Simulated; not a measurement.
**NbSi2: point defects**

Start from an 18-atom supercell of NbSi2 (space group P6_222, No. 180) at its relaxed geometry.

```xyz
18
Lattice="7.1512 -4.1288 0.0000 2.3837 4.1288 0.0000 0.0000 0.0000 6.5758" Properties=species:S:1:pos:R:3 pbc="T T T"
Nb     2.3837     0.0000     0.0000
Nb     7.1512     0.0000     0.0000
Nb     1.1919     2.0644     2.1919
Nb     5.9594     2.0644     2.1919
Nb     5.9594    -2.0644     4.3839
Nb     3.5756     2.0644     4.3839
Si     7.1512    -2.8104     0.0000
Si     4.7675     1.3184     0.0000
Si     3.6257     0.6592     2.1919
Si     6.0095    -3.4696     2.1919
Si     8.3932    -0.6592     4.3839
Si     3.6257    -0.6592     4.3839
Si     2.3837     2.8104     0.0000
Si     4.7675    -1.3184     0.0000
Si     5.9092    -0.6592     2.1919
Si     3.5255     3.4696     2.1919
Si     1.1417     0.6592     4.3839
Si     5.9092     0.6592     4.3839
```

One neutral defect a cell, atoms relaxed at fixed cell.

Method: plane-wave PAW DFT at the PBEsol level (unnamed code 420 eV), no spin-orbit coupling.

```json
[
 {"change": "perfect supercell", "largest displacement of a host atom from its site in the perfect cell": "–", "pressure": "0.0 GPa"},
 {"change": "V on a Nb site", "largest displacement of a host atom from its site in the perfect cell": "0.06 Å", "pressure": "-3.7 GPa"},
 {"change": "Si on a Nb site (antisite)", "largest displacement of a host atom from its site in the perfect cell": "0.37 Å", "pressure": "0.3 GPa"},
 {"change": "Nb on a Si site (antisite)", "largest displacement of a host atom from its site in the perfect cell": "0.76 Å", "pressure": "6.6 GPa"},
 {"change": "Al on a Si site", "largest displacement of a host atom from its site in the perfect cell": "0.07 Å", "pressure": "2.0 GPa"},
 {"change": "Pb on a Si site, unshaken start", "largest displacement of a host atom from its site in the perfect cell": "0.16 Å", "pressure": "8.8 GPa"}
]
```

The cell is small, so the values are those of an ordered compound at a high defect concentration; dilute-limit values will differ. Pb on a Si site started from the unshaken host positions; with Pb in place, no symmetry is left in this supercell (P1); the other defects started slightly shaken. Seeded moments were not kept for V on a Nb site. Spin-polarised in the final run: V on a Nb site; the other runs are not. An odd electron count without spin: Nb5Si13, Nb7Si11 and Nb6AlSi11.
